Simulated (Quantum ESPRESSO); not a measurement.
**Short convergence ladders for TiAl (P4mm, 2 atoms in the cell)**

```
CELL_PARAMETERS angstrom
      2.84415     0.00000     0.00000
      0.00000     2.84415     0.00000
      0.00000     0.00000     4.09035
ATOMIC_POSITIONS crystal
  Ti 0.00000 0.00000 0.01222
  Al 0.50000 0.50000 0.50000
```

Base method: PBE, SSSP 1.1.2 efficiency (PBE) pseudopotentials (plane waves; Quantum ESPRESSO).

Base settings: ecutwfc = 50 Ry; ecutrho = 400 Ry; occupations = smearing; smearing = gaussian; degauss = 0.0073499 Ry; potentials = {Ti: ti_pbe_v1.4.uspp.F.UPF, Al: Al.pbe-n-kjpaw_psl.1.0.0.UPF}; K_POINTS = automatic 7 7 5 0 0 0; conv_thr = 1e-09 Ry; mixing_beta = 0.3.

The count of work is k-points × plane waves × bands × iterations; it is no time. 

**The width of Gaussian smearing**

In this ladder: K_POINTS = automatic 12 12 8 0 0 0.

Narrow widths need finer meshes than wide ones, so the last steps can hold mesh noise.

Only quantities that move along the ladder and can be compared are tabulated; pressure and forces are left out, as mesh noise rules them at narrow widths.

```csv
degauss,free energy less the last step's (meV/atom),energy extrapolated to zero width less the last step's (meV/atom)
0.073499 Ry,-215.80,-3.07
0.036749 Ry,-54.96,-0.47
0.02205 Ry,-19.27,0.63
0.0147 Ry,-7.95,0.50
0.0073499 Ry,-1.50,0.01
0.0036749 Ry,0.00,0.00
```

Widest degauss that holds the energy extrapolated to zero width within 1 meV/atom of the last step, with all finer ones: 0.036749 Ry; the step before is off by 3.1 meV/atom.

Widest degauss that holds the free energy within 5 meV/atom of the last step, with all finer ones: 0.0073499 Ry; the step before is off by 7.9 meV/atom.

The extrapolation to zero width removes most of the smearing's effect on the energy.

**The width of cold smearing**

In this ladder: smearing = marzari-vanderbilt; K_POINTS = automatic 12 12 8 0 0 0.

Narrow widths need finer meshes than wide ones, so the last steps can hold mesh noise.

Only quantities that move along the ladder and can be compared are tabulated; pressure and forces are left out, as mesh noise rules them at narrow widths.

| degauss | free energy less the last step's (meV/atom) |
|---|---|
| 0.073499 Ry | -6.19 |
| 0.036749 Ry | 3.74 |
| 0.02205 Ry | 3.40 |
| 0.0147 Ry | 1.79 |
| 0.0073499 Ry | 0.41 |
| 0.0036749 Ry | 0.00 |

Widest degauss that holds the free energy within 5 meV/atom of the last step, with all finer ones: 0.036749 Ry; the step before is off by 6.2 meV/atom.

Two neighbours can agree and both be off: 0.036749 Ry and 0.02205 Ry differ by 0.34 meV/atom in the free energy, yet lie 3.74 and 3.40 meV/atom from the last step.

**The number of bands**

The mesh stays at the base's, so the ladder's end is converged at best in this setting alone.

Only quantities that move along the ladder and can be compared are tabulated.

| nbnd | free energy less the last step's (meV/atom) | largest difference of a force vector from the last step's (eV/Å) | count of work / last |
|---|---|---|---|
| 8 | 0.93 | 0.033 | 0.27 |
| 9 | 0.00 | 0.000 | 0.39 |
| 10 | 0.00 | 0.000 | 0.32 |
| 11 | 0.00 | 0.000 | 0.33 |
| 12 | 0.00 | 0.000 | 0.35 |
| 14 | 0.00 | 0.000 | 0.35 |
| 18 | 0.00 | 0.000 | 0.45 |
| 24 | 0.00 | 0.000 | 0.60 |
| 40 | 0.00 | 0.000 | 1.0 |

Coarsest nbnd that holds the forces within 0.005 eV/Å of the last step, with all finer ones: 9, at 0.39 of the last step's count of work; the step before is off by 0.033 eV/Å.

Coarsest nbnd that holds the free energy within 0.5 meV/atom of the last step, with all finer ones: 9, at 0.39 of the last step's count of work; the step before is off by 0.93 meV/atom.

On the base run: the starting cell has typed, rounded lattice constants, without a prior relaxation at this level. Its lattice was rescaled by up to half a per cent. One atom was moved a little off its site on purpose. Spin polarisation is off.

Left out of this page: 4 runs of the series outside the window shown, repeating another row's setting, or not comparable.
